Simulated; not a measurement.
This concerns the energy change from cell B to cell A (net 1 C taken out, other atoms rearranged, in a slab cell with 50 atoms a plane). Reaction: cell B → cell A + C (graphite). The sign is products less reactants.

Cell A: a layer of C (graphite, P6₃/mmc), 50 atoms, hexagonal cell of 12.32 Å (131.6 Å²), symmetry P-6m2 within 0.02 Å, 0.0 Å thick under 17 Å of vacuum, in-plane vectors held at the crystal's; planes from bottom to top: C49N, all atoms in one plane; added, foreign or displaced atoms, within the planes: N bound to 3 C at 1.41 Å; spin state with PBE: no moments, k-point mesh 2×2×1.
```
C49N
1.0
   12.32495     0.00000     0.00000
   -6.16248    10.67372     0.00000
    0.00000     0.00000    17.17835
C N
49 1
Direct
  0.99933   0.00107   0.46700
  0.13329   0.06808   0.46706
  0.99968   0.20114   0.46709
  0.13212   0.26736   0.46717
  0.99932   0.40086   0.46701
  0.13329   0.46780   0.46706
  0.99923   0.60105   0.46691
  0.13238   0.66762   0.46691
  0.99922   0.80078   0.46691
  0.13238   0.86736   0.46691
  0.19928   0.00116   0.46701
  0.33219   0.06809   0.46710
  0.20016   0.20192   0.46718
  0.33286   0.26833   0.46725
  0.20017   0.40084   0.46718
  0.33287   0.46713   0.46724
  0.19928   0.60072   0.46700
  0.33220   0.66671   0.46706
  0.19895   0.80077   0.46691
  0.33255   0.86758   0.46697
  0.39914   0.00107   0.46704
  0.53222   0.06739   0.46710
  0.39916   0.20192   0.46723
  0.53264   0.26736   0.46724
  0.53167   0.46714   0.46725
  0.39916   0.59983   0.46718
  0.53264   0.66788   0.46717
  0.39914   0.80068   0.46701
  0.53222   0.86743   0.46706
  0.59900   0.00080   0.46707
  0.73247   0.06753   0.46706
  0.59886   0.20114   0.46715
  0.73261   0.26778   0.46710
  0.59808   0.40084   0.46723
  0.73191   0.46781   0.46710
  0.59808   0.59984   0.46718
  0.73192   0.66671   0.46706
  0.59886   0.80032   0.46709
  0.73260   0.86743   0.46705
  0.79920   0.00080   0.46704
  0.93257   0.06740   0.46705
  0.79920   0.20100   0.46707
  0.93257   0.26778   0.46706
  0.79893   0.40086   0.46704
  0.93242   0.46745   0.46697
  0.79884   0.60072   0.46701
  0.93264   0.66762   0.46691
  0.79893   0.80067   0.46700
  0.93242   0.86758   0.46695
  0.39914   0.40086   0.46733
```

Cell B: a layer of C (graphite, P6₃/mmc), 51 atoms, hexagonal cell of 12.32 Å (131.6 Å²), symmetry Cmm2 within 0.02 Å, 1.8 Å thick under 15 Å of vacuum, in-plane vectors held at the crystal's; planes from bottom to top: C50 | N, its two faces unlike (dipole correction applied); added, foreign or displaced atoms, above the top plane: N bound to 2 C at 1.46 Å; spin state with PBE: net moment 0.9 μB a cell, k-point mesh 2×2×1.
```xyz
51
Lattice="12.3250 0.0000 0.0000 -6.1625 10.6737 0.0000 0.0000 0.0000 17.0933" Properties=species:S:1:pos:R:3 pbc="T T T"
C     -0.0060    -0.0033     7.9218
C      1.2247     0.7063     7.9991
C     -1.2344     2.1325     7.9935
C      0.0000     2.8358     8.1100
C     -2.4653     4.2704     7.9633
C     -1.2344     4.9833     7.9935
C     -3.6975     6.4059     7.9151
C     -2.4670     7.1184     7.9037
C     -4.9308     8.5392     7.8924
C     -3.6975     9.2549     7.9103
C      2.4650    -0.0051     7.9774
C      3.7053     0.7063     7.9991
C      1.2012     2.1071     8.1490
C      2.4650     2.7822     8.4503
C      0.0000     4.2800     8.1100
C      1.2012     5.0087     8.1490
C     -1.2343     6.4054     7.9357
C     -0.0060     7.1191     7.9219
C     -2.4642     8.5392     7.8924
C     -1.2317     9.2494     7.8871
C      4.9360    -0.0033     7.9218
C      6.1643     0.7104     7.9357
C      3.7288     2.1071     8.1490
C      4.9299     2.8358     8.1100
C      2.4650     4.3336     8.4503
C      3.7288     5.0087     8.1490
C      1.2247     6.4095     7.9991
C      2.4650     7.1209     7.9774
C     -0.0008     8.5401     7.8871
C      1.2317     9.2504     7.8924
C      7.3969    -0.0026     7.9037
C      8.6275     0.7099     7.9151
C      6.1644     2.1325     7.9935
C      7.3953     2.8455     7.9633
C      4.9299     4.2800     8.1100
C      6.1644     4.9833     7.9935
C      3.7053     6.4095     7.9991
C      4.9360     7.1191     7.9218
C      2.4650     8.5347     7.9103
C      3.6983     9.2504     7.8924
C      9.8580    -0.0026     7.9037
C     11.0906     0.7104     7.9357
C      8.6275     2.1341     7.9379
C      9.8596     2.8455     7.9633
C      7.3953     4.2704     7.9633
C      8.6275     4.9817     7.9379
C      6.1643     6.4054     7.9357
C      7.3969     7.1184     7.9037
C      4.9308     8.5401     7.8871
C      6.1616     9.2494     7.8871
N      2.4650     3.5579     9.6891
```

Reference: C (graphite, P6₃/mmc), 100 atoms in the cell, the relaxed perfect crystal repeated, atoms not moved again, k-point mesh 2×2×3 on the run's own vectors.

Computed with an electronic-structure code (plane waves, PAW), the program's default PAW set, cutoff 420 eV. The structures are at rest with PBE+D3(BJ), within the held lattices; other levels are single points on them. Neutral cells; Fermi-Dirac smearing of at most 0.05 eV in the solids, energies taken to zero width. The lattices are those relaxed with PBE+D3(BJ), so at other levels the solids can be strained, which adds to the spread. Larger cells are relaxed from a start prepared with the learned potential CHGNet till forces fall under 0.03 eV/Å, which some starts already meet. A dispersion term (D3(BJ), or D4 for r2SCAN) was computed beside these levels and is taken off wherever the name lacks it. Space groups of crystals are read within 0.01 Å. Nuclei at rest; no vibrational terms. Cells are local rest points, mostly with their start's symmetry. Spin states are those reached from the starting moments, not proven ground states. No correction for cell size. Cell A has symmetry P-6m2 within 0.02 Å and got no random move, so less symmetric positions, which may lie lower, weren't tried. Cell B has symmetry Cmm2 within 0.02 Å and got no random move, so less symmetric positions, which may lie lower, weren't tried.

Problem. What is the computed value (PBE)?

Solution. -3.20 eV, for cell B → cell A + C (graphite).

Problem. What do the other levels give, and how wide is the spread?

Solution. 
```json
[
 {"Level": "PBE+D3(BJ)", "value (eV)": "-3.25", "less PBE": "-0.05"}
]
```

The levels shown span only 0.05 eV, too little to tell them apart.

The program is an electronic-structure code.
